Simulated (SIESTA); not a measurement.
Worked example: self-consistent single point of GeSe (Pnma, 8 atoms in the cell) in SIESTA.

Method of the run: GGA PBE, numerical atomic orbitals TZP, PseudoDojo PBE standard norm-conserving potentials (rewritten from UPF to PSML) run with SIESTA 5.4.2.

```xyz
8
Lattice="11.0489 0.0000 0.0000 0.0000 3.7175 0.0000 0.0000 0.0000 4.5785" Properties=species:S:1:pos:R:3 pbc="T T T"
Ge     1.4264     0.9294     0.5448
Ge     9.6225     2.7881     4.0337
Ge     4.0980     2.7881     2.8341
Ge     6.9509     0.9294     1.7444
Se     9.3836     0.9294     2.3601
Se     1.6653     2.7881     2.2184
Se     7.1898     2.7881     0.0708
Se     3.8592     0.9294     4.5077
```

Reference input (self-consistent single point, DFT, GGA PBE, numerical atomic orbitals TZP, PseudoDojo PBE standard norm-conserving potentials (rewritten from UPF to PSML)): XC.functional = GGA; XC.authors = PBE; potentials = PseudoDojo PBE standard; PAO.BasisSize = TZP; PAO.EnergyShift = 0.01 Ry; MeshCutoff = 300 Ry; kgrid.MonkhorstPack = 2 4 3; OccupationFunction = FD; ElectronicTemperature = 10 K; MaxSCFIterations = 150; SCF.Mixer.Method = Pulay; SCF.Mixer.Weight = 0.2. This run's input differs from it in these lines:

```diff
@@ -32,3 +32,3 @@
 PAO.EnergyShift              0.01 Ry
-MeshCutoff                   300 Ry
+MeshCutoff                   400 Ry
 %block kgrid.MonkhorstPack
```

Log, with long lists cut:

```
        iscf     Eharris(eV)        E_KS(eV)     FreeEng(eV)     dDmax    Ef(eV) dHmax(eV)
   scf:    1   -22914.120516   -22909.009107   -22909.009107  0.984080 -3.096809  2.764486
   scf:    2   -22909.980288   -22909.533047   -22909.533047  0.021052 -3.294172  1.923341
   scf:    3   -22909.956625   -22909.810373   -22909.810373  0.032708 -3.233456  0.529102
   scf:    4   -22909.836798   -22909.826741   -22909.826741  0.018377 -3.017761  0.136548
   scf:    5   -22909.828686   -22909.827951   -22909.827951  0.006023 -3.084047  0.033537
   scf:    6   -22909.828118   -22909.828061   -22909.828061  0.002391 -3.106876  0.013109
   scf:    7   -22909.828074   -22909.828071   -22909.828071  0.000281 -3.106005  0.004890
   scf:    8   -22909.828078   -22909.828075   -22909.828075  0.000297 -3.105648  0.000369
   scf:    9   -22909.828075   -22909.828075   -22909.828075  0.000005 -3.105785  0.000134
SCF Convergence by DM+H criterion
max |DM_out - DM_in|         :     0.0000051281
max |H_out - H_in|      (eV) :     0.0001344873
SCF cycle converged after 9 iterations

Using DM_out to compute the final energy and forces

siesta: E_KS(eV) =           -22909.8281

siesta: E_KS - E_eggbox =    -22909.8281

siesta: Atomic forces (eV/Ang):
     1   -1.226757   -0.000000   -0.923692
     2    1.226757    0.000000    0.923692
     3    1.226757    0.000000   -0.923692
     4   -1.226757   -0.000000    0.923692
     5    0.867514    0.000000   -0.880224
     6   -0.867514   -0.000000    0.880224
     7   -0.867514    0.000000   -0.880224
     8    0.867514   -0.000000    0.880224
   Tot   -0.000000    0.000000    0.000000
   Max    1.226757
   Res    0.804727    sqrt( Sum f_i^2 / 3N )
   Max    1.226757    constrained

   [... lines left out ...]
siesta: FreeEng =    -22909.828075
siesta: Cell volume =        188.060723 Ang**3
siesta:          85.73131938         39.27711221  kBar
   [... lines left out ...]

mulliken: Qtot =      120.000

Mulliken Atomic Populations:
Atom #   charge [q] valence [e]  Species
     1    -0.260402   14.260402  Ge
     2    -0.260402   14.260402  Ge
     3    -0.260402   14.260402  Ge
     4    -0.260402   14.260402  Ge
     5     0.260402   15.739598  Se
     6     0.260402   15.739598  Se
     7     0.260402   15.739598  Se
     8     0.260402   15.739598  Se
 Total    -0.000000
```

The run converged in 9 iterations. Against the reference run the free energy goes up by 5.7 meV/atom, the pressure hardly changes (8.67 to 8.57 GPa), the largest force moves little (1.534 to 1.536 eV/Å) and the gap on the mesh stays at 0.845 eV.

The starting cell comes from a database of computed structures (which also holds hypothetical and non-ambient phases and stackings), without a prior relaxation at this level. Its lattice was rescaled by a random factor within 2.5 % of one. Values carry the incompleteness of an atom-centred basis. The Mulliken charges make Ge negative and Se positive, against their electronegativities: this comes from how the scheme shares out overlapping orbitals, and doesn't show that electrons move from Se to Ge. Forces in this geometry exceed 1 eV/Å.

Cost on one core of a shared machine: roughly 80 s.
